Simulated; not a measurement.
## Effect of tensor shear ε_xy = +2.00 % on K2S

The reference is K2S in the anti-fluorite structure (space group Fm-3m, No. 225; a = 7.462 Å). Axes: x, y, z lie along the cube axes.

Perturbation: a pure shear with ε_xy = ε_yx = 0.0200, atoms relaxed at fixed cell.

Calculations: PBE (plane waves to 420 eV, PAW, spin-orbit coupling left out). k-mesh 8×8×8 (Γ-centred); smearing 0.05 eV (Fermi–Dirac).

The volume per atom stays essentially unchanged (34.62 Å³ against 34.61 Å³) and the shortest interatomic distance decreases by 0.031 Å, from 3.231 Å to 3.200 Å. The energy goes up by 1.5 meV/atom and the band gap decreases by 0.035 eV (2.32 eV → 2.29 eV). The gap character is indirect, X → Γ and the smallest direct gap shrinks by 0.035 eV, from 2.50 eV to 2.46 eV. The electron mass remains 0.36 mₑ (at Γ) and the stress (xx, yy, zz, yz, xz, xy; compression positive) amounts to (0.02, 0.02, 0.02, 0.00, 0.00, -0.34) GPa.

Final structure:

```xyz
3
Lattice="0.0746 3.7310 3.7310 3.7310 0.0746 3.7310 3.8056 3.8056 0.0000" Properties=species:S:1:pos:R:3 pbc="T T T"
K      1.9028     1.9028     1.8447
K      5.7084     5.7084     5.6173
S      0.0000     0.0000     0.0000
```

The cells carry an imposed strain or load. Masses are band curvatures over ±0.01 Å⁻¹ around the edge. No phonon test of stability was made. k-point labels follow each cell's own Brillouin zone.

The program is a first-principles code.
